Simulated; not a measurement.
A 95-atom cell of Al on the Si site + C vacancy in 4H silicon carbide, charge 0, off equilibrium (a step of a relaxation). Computed with PBE, PAW (plane waves to 420 eV). 2×2×2 shifted k-points, spin-polarised from a moment of 1 μB. The relaxation began from the geometry relaxed at the charge before, with small random moves.

```
95
Lattice="9.282 0.000 0.000 0.000 10.718 0.000 0.000 0.000 10.129" Properties=species:S:1:pos:R:3 pbc="T T T"
Al    -0.006     0.005     5.068
Si    -0.015     0.009    10.145
Si    -0.004     1.797     2.556
Si    -0.012     3.575     7.598
Si     1.590     0.834     7.606
Si     1.541     2.689     5.058
Si     1.541     2.684    10.130
Si     1.548     4.468     2.533
C     -0.002     0.008     1.911
C     -0.005     1.866     4.439
C     -0.005     3.577     9.498
C      1.540     0.886     9.493
C      1.543     2.681     1.894
C      1.518     2.642     6.963
C      1.552     4.480     4.438
Si    -0.001     5.364     5.058
Si     0.001     5.366    10.132
Si     0.000     7.152     2.528
Si     0.067     8.948     7.601
Si     1.549     6.243     7.600
Si     1.564     8.036     5.051
Si     1.556     8.047    10.129
Si     1.546     9.827     2.550
C      0.000     5.362     1.899
C      0.002     5.364     6.961
C      0.001     7.152     4.434
C      0.007     8.953     9.496
C      1.548     6.258     9.502
C      1.547     8.042     1.896
C      1.577     8.034     6.959
C      1.602     9.791     4.439
Si     3.096    -0.012     5.056
Si     3.095    -0.004    10.134
Si     3.088     1.790     2.534
Si     3.082     3.555     7.599
Si     4.633     0.909     7.606
Si     4.637     2.673     5.056
Si     4.638     2.684    10.133
Si     4.642     4.469     2.534
C      3.087     0.003     1.897
C      3.124    -0.015     6.953
C      3.084     1.787     4.438
C      3.089     3.573     9.502
C      4.637     0.898     9.505
C      4.638     2.681     1.899
C      4.635     2.686     6.961
C      4.643     4.461     4.437
Si     3.099     5.356     5.060
Si     3.095     5.362    10.130
Si     3.097     7.147     2.531
Si     3.121     8.924     7.596
Si     4.641     6.253     7.596
Si     4.647     8.044     5.055
Si     4.647     8.040    10.131
Si     4.640     9.829     2.533
C      3.095     5.361     1.897
C      3.091     5.348     6.962
C      3.104     7.135     4.436
C      3.104     8.933     9.499
C      4.641     6.256     9.501
C      4.643     8.043     1.898
C      4.658     8.033     6.957
C      4.637     9.833     4.432
Si     6.181    -0.006     5.054
Si     6.185     0.004    10.129
Si     6.187     1.791     2.534
Si     6.175     3.593     7.600
Si     7.669     0.916     7.575
Si     7.733     2.700     5.062
Si     7.730     2.691    10.132
Si     7.733     4.472     2.534
C      6.189     0.005     1.896
C      6.148     0.002     6.955
C      6.188     1.787     4.438
C      6.184     3.580     9.502
C      7.731     0.904     9.487
C      7.733     2.684     1.897
C      7.717     2.709     6.957
C      7.725     4.484     4.436
Si     6.183     5.367     5.061
Si     6.189     5.367    10.129
Si     6.191     7.149     2.534
Si     6.192     8.947     7.592
Si     7.749     6.276     7.597
Si     7.734     8.049     5.052
Si     7.731     8.049    10.125
Si     7.730     9.829     2.549
C      6.188     5.364     1.895
C      6.193     5.380     6.963
C      6.186     7.140     4.437
C      6.189     8.939     9.498
C      7.739     6.263     9.499
C      7.738     8.046     1.891
C      7.767     8.086     6.961
C      7.670     9.795     4.434
```

### Question
Which atoms (counted from 1) feel the largest forces, and how much energy is released by the end of this relaxation?

### Answer

```csv
atom,Fx,Fy,Fz,size (eV/Å)
Si68,0.03,0.19,-0.03,0.20
Al1,-0.14,0.09,0.05,0.18
C41,-0.17,0.04,0.04,0.18
Si2,0.12,0.07,-0.09,0.17
Si32,0.03,0.09,-0.13,0.16
C94,-0.05,0.10,-0.11,0.15
C12,-0.06,-0.02,0.12,0.14
C76,0.02,-0.10,0.09,0.13
C30,0.02,-0.11,-0.07,0.13
Si19,0.07,0.02,0.11,0.13
Si69,-0.04,-0.05,-0.11,0.12
Si83,0.03,-0.08,0.08,0.12
C10,0.01,0.09,0.07,0.11
Si84,-0.01,-0.09,0.05,0.11
Si36,0.10,-0.01,-0.01,0.11
C31,0.08,-0.06,0.03,0.10
Si4,-0.05,-0.09,0.01,0.10
Si6,-0.09,-0.01,-0.04,0.10
Si35,0.07,0.05,0.05,0.10
C42,0.07,-0.06,0.02,0.10
Si20,0.04,0.09,-0.01,0.10
Si7,-0.02,0.02,-0.09,0.09
Si67,0.08,-0.05,0.01,0.09
C63,0.05,-0.07,0.03,0.09
Si64,-0.06,0.07,-0.01,0.09
C15,0.06,-0.06,0.04,0.09
Si70,0.01,-0.02,-0.09,0.09
C14,-0.01,-0.08,-0.04,0.09
Si3,-0.01,0.02,-0.09,0.09
Si16,-0.02,0.08,-0.04,0.09
Si18,0.02,-0.05,0.06,0.09
Si85,-0.04,-0.07,0.01,0.08
C89,-0.01,0.07,-0.03,0.08
C58,0.07,-0.03,-0.01,0.08
C78,-0.03,0.02,0.06,0.08
C95,-0.01,-0.07,0.03,0.07
C11,0.03,0.04,0.05,0.07
Si48,0.00,0.07,0.00,0.07
C29,0.00,0.06,-0.05,0.07
Si37,0.02,0.05,0.05,0.07
C9,-0.06,0.00,0.04,0.07
Si50,-0.01,-0.01,0.07,0.07
Si5,-0.06,0.03,0.02,0.07
C57,-0.02,-0.06,-0.01,0.06
Si22,0.03,-0.05,0.02,0.06
Si23,0.05,-0.03,0.02,0.06
C73,0.03,-0.04,-0.03,0.06
Si53,-0.05,-0.01,-0.03,0.06
C46,-0.06,-0.01,-0.01,0.06
C40,0.05,0.02,-0.02,0.06
C90,0.03,0.04,0.03,0.06
C72,-0.03,0.03,-0.04,0.06
Si34,0.03,-0.05,-0.01,0.05
C26,0.05,-0.02,0.02,0.05
C59,-0.04,0.03,-0.01,0.05
C27,-0.04,-0.01,-0.03,0.05
C91,0.01,0.00,-0.05,0.05
Si86,0.04,-0.02,-0.02,0.05
Si66,0.00,-0.05,0.01,0.05
C45,-0.01,0.04,0.02,0.04
C74,0.02,0.03,0.00,0.04
C62,-0.02,0.03,0.01,0.04
C13,-0.01,-0.01,0.04,0.04
Si65,-0.01,0.04,0.01,0.04
C44,-0.02,0.02,-0.03,0.04
Si87,-0.03,-0.01,-0.01,0.04
C47,-0.02,-0.03,0.01,0.04
Si52,0.03,-0.02,0.01,0.04
Si39,0.01,-0.01,-0.03,0.03
C75,-0.03,0.02,0.00,0.03
C93,0.00,0.02,0.03,0.03
Si17,0.01,-0.03,0.00,0.03
Si55,-0.01,0.03,0.00,0.03
C61,0.01,0.00,-0.03,0.03
C43,0.00,-0.02,-0.02,0.03
Si21,-0.02,-0.01,0.02,0.03
Si8,-0.02,0.02,-0.01,0.03
C92,-0.02,0.02,-0.01,0.03
C25,0.02,-0.01,-0.01,0.03
C28,-0.01,0.02,-0.01,0.03
Si81,-0.02,-0.02,0.00,0.02
Si82,0.01,0.02,-0.02,0.02
Si80,0.00,-0.02,0.01,0.02
Si54,-0.01,-0.01,0.02,0.02
C24,0.00,0.01,-0.02,0.02
Si49,-0.01,-0.01,-0.01,0.02
C77,0.00,0.00,0.02,0.02
C60,0.00,0.00,-0.02,0.02
Si33,0.01,0.00,0.01,0.02
C79,0.00,0.01,0.01,0.02
Si71,0.01,-0.01,0.01,0.02
Si38,0.00,0.00,0.02,0.02
C56,-0.01,0.00,0.00,0.01
Si51,-0.01,-0.01,-0.01,0.01
C88,0.00,0.00,0.00,0.01
```
Relaxation lowers the energy by 0.021 eV.
